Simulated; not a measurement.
Structure of amorphous Si$_{40}$Ge$_{8}$ (periodic cell):

```yaml
crystal:
  lattice:
    - [10.05385, 0.00000, 0.00000]
    - [0.00000, 10.05385, 0.00000]
    - [0.00000, 0.00000, 10.05385]
  atoms:
    - { symbol: Si, position: [0.97928, 0.45529, 0.26532] }
    - { symbol: Si, position: [0.46761, 0.08117, 0.11714] }
    - { symbol: Si, position: [0.16612, 0.92757, 0.97399] }
    - { symbol: Si, position: [0.34427, 0.87752, 0.11835] }
    - { symbol: Si, position: [0.57120, 0.50585, 0.56651] }
    - { symbol: Si, position: [0.03812, 0.24722, 0.95561] }
    - { symbol: Si, position: [0.54176, 0.49455, 0.79878] }
    - { symbol: Si, position: [0.14402, 0.09015, 0.80996] }
    - { symbol: Si, position: [0.66425, 0.28763, 0.81538] }
    - { symbol: Si, position: [0.31968, 0.75068, 0.44512] }
    - { symbol: Si, position: [0.54257, 0.09795, 0.89611] }
    - { symbol: Si, position: [0.82441, 0.60049, 0.88560] }
    - { symbol: Si, position: [0.87816, 0.37335, 0.84082] }
    - { symbol: Si, position: [0.61053, 0.68696, 0.91068] }
    - { symbol: Si, position: [0.61271, 0.02053, 0.29165] }
    - { symbol: Si, position: [0.08522, 0.24663, 0.32001] }
    - { symbol: Si, position: [0.47581, 0.94139, 0.46525] }
    - { symbol: Si, position: [0.73297, 0.61233, 0.43099] }
    - { symbol: Si, position: [0.11200, 0.59428, 0.12780] }
    - { symbol: Si, position: [0.40232, 0.52632, 0.40836] }
    - { symbol: Si, position: [0.06726, 0.63127, 0.75631] }
    - { symbol: Si, position: [0.41278, 0.15758, 0.54537] }
    - { symbol: Si, position: [0.94300, 0.09531, 0.42855] }
    - { symbol: Si, position: [0.52653, 0.48166, 0.20589] }
    - { symbol: Si, position: [0.17419, 0.78944, 0.26072] }
    - { symbol: Si, position: [0.27312, 0.72508, 0.67879] }
    - { symbol: Si, position: [0.73904, 0.20074, 0.38180] }
    - { symbol: Si, position: [0.87057, 0.90649, 0.83457] }
    - { symbol: Si, position: [0.96144, 0.57933, 0.47025] }
    - { symbol: Si, position: [0.95557, 0.90753, 0.27366] }
    - { symbol: Si, position: [0.72792, 0.81089, 0.27857] }
    - { symbol: Si, position: [0.21016, 0.39502, 0.03297] }
    - { symbol: Si, position: [0.35716, 0.16617, 0.77000] }
    - { symbol: Si, position: [0.06474, 0.77629, 0.56259] }
    - { symbol: Si, position: [0.74268, 0.41853, 0.27669] }
    - { symbol: Si, position: [0.63729, 0.89905, 0.81326] }
    - { symbol: Si, position: [0.01861, 0.74209, 0.95719] }
    - { symbol: Si, position: [0.84187, 0.71887, 0.68066] }
    - { symbol: Si, position: [0.37817, 0.29719, 0.17032] }
    - { symbol: Si, position: [0.29983, 0.30260, 0.39354] }
    - { symbol: Ge, position: [0.21753, 0.47985, 0.63123] }
    - { symbol: Ge, position: [0.62278, 0.26980, 0.57594] }
    - { symbol: Ge, position: [0.32918, 0.39383, 0.82899] }
    - { symbol: Ge, position: [0.54147, 0.71508, 0.13143] }
    - { symbol: Ge, position: [0.69957, 0.90124, 0.58042] }
    - { symbol: Ge, position: [0.99637, 0.99978, 0.64289] }
    - { symbol: Ge, position: [0.98166, 0.38532, 0.61428] }
    - { symbol: Ge, position: [0.05353, 0.08428, 0.13213] }
```

Method: PBE, scalar-relativistic without spin-orbit coupling (plane waves to 420 eV, PAW). Neutral PBE cell, relaxed on one k-point at (1/4, 1/4, 1/4); sampling for pressure and energy: a 2×2×2 Γ-centred mesh; Fermi-Dirac width 0.05 eV; no spin polarisation.

It comes from a melt-quench run on a machine-learned potential (CHGNet), relaxed afterwards by DFT. The hot cell started wider than the set density and was brought back towards it in steps. It is the lowest in DFT energy of 2 quenches. It is a model cell: composition and starting density were chosen by hand, and all elements were melted together. No dispersion term was used. A short ab initio anneal came between quench and relaxation. Its density started from a set value of 2.73 and ended at 2.79 g/cm³. The simulated quench (nominally 100 K/ps over its main leg) is rapid and tends to freeze in more defects than a deposited or slowly cooled glass has. Values belong to this one cell and scatter from quench to quench. The volume was free in the relaxation, at fixed shape.

Problem. Give the pressure, the energy against reference phases and the spacing of the highest filled and lowest empty levels.

Solution. 
```yaml
Pressure on a 2×2×2 Γ-centred mesh: 0.2 kbar
Largest force and stress component on that mesh (the relaxation ran on one k-point at (1/4, 1/4, 1/4)): 0.30 eV/Å and 3.8 GPa
Energy relative to silicon + germanium (lowest mix at this level among the phases computed, not always the ambient ones): 32.3 kJ/mol of atoms
Gap on a 2×2×2 Γ-centred mesh (PBE): within the smearing (under twice its width)
```

Problem. At PBE and the zone centre, how localised are the states just below and above the Fermi level (participation number: the atoms over which a state spreads)?

Solution. The highest filled state is spread over 30.1 atoms' worth, largest on Ge41, with weights by element (charge in smoothed Voronoi cells) Si 0.74, Ge 0.26. The lowest empty state is spread over 28.3 atoms' worth, largest on Si28, with weights by element (charge in smoothed Voronoi cells) Si 0.81, Ge 0.19.

The levels at the Fermi energy are partly filled. A closed spacing in one fast-quenched cell at PBE doesn't show the material to be a metal.

Cut-offs for bonds: Si-Si 2.68 Å, Si-Ge 2.74 Å, Ge-Ge 2.78 Å.

A PBE run started with 1 μB on atoms that lack a bond or may hold spare charge lost its moments; other starts weren't tried.
